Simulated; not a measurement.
Take MoSi₂ (space group I4/mmm, No. 139; a = 3.2168 Å, c = 7.8746 Å; relaxed with 0.1 eV smearing) as the base. Axes: x, y, z lie along a, b, c of the conventional cell.

Computed with PBE/PAW, scalar-relativistic without spin-orbit coupling.

Before the change:

| Property | Value |
|---|---|
| Pressure | 0.0 GPa |
| Shortest interatomic distance | 259.7 pm |

Now apply this change: the cell is compressed by 2.00 % along x with no lateral relaxation; the atoms relax in the strained cell.

**Question.** Estimate the effect on the energy relative to the base, pressure and shortest interatomic distance.

**Answer.** The energy grows by 6.9 meV/atom; the pressure (mean of the normal stresses, compression positive) goes from zero to 4.2 GPa; the shortest interatomic distance increases by 0.32 pm to 260.1 pm.

Stability against distortions was not tested. All final runs are without spin polarisation.
